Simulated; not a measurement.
Nb: response to strain

Base system: Nb in the bcc (W type) structure (space group Im-3m, No. 229; a = 3.273 Å; relaxed with 0.1 eV smearing). Axes: x, y, z lie along the cube axes.

Strains are applied to the cell and any free atomic positions relax; under biaxial strain the out-of-plane vector relaxes too.

The values are results of plane-wave PAW DFT at the PBEsol level (unnamed code 420 eV), scalar-relativistic without spin-orbit coupling, earlier PAW set, not measurements.

Candidates:
(a) biaxial strain −2.34 %, plane normal [111], relaxed out of plane
(b) tensor shear ε_yz = +0.93 %
(c) isotropic strain −3.69 %

Notes on the quantities. energy relative to the base: free energy F.

Task: Order them by energy relative to the base, lowest first.

Result: (b) tensor shear ε_yz = +0.93 % (+0.3 meV/atom), (a) biaxial strain −2.34 %, plane normal [111], relaxed out of plane (+6.1 meV/atom), (c) isotropic strain −3.69 % (+134 meV/atom)

Stability against distortions was not tested. The base started in P-1 and relaxed to Im-3m at this level. All final runs are without spin polarisation.
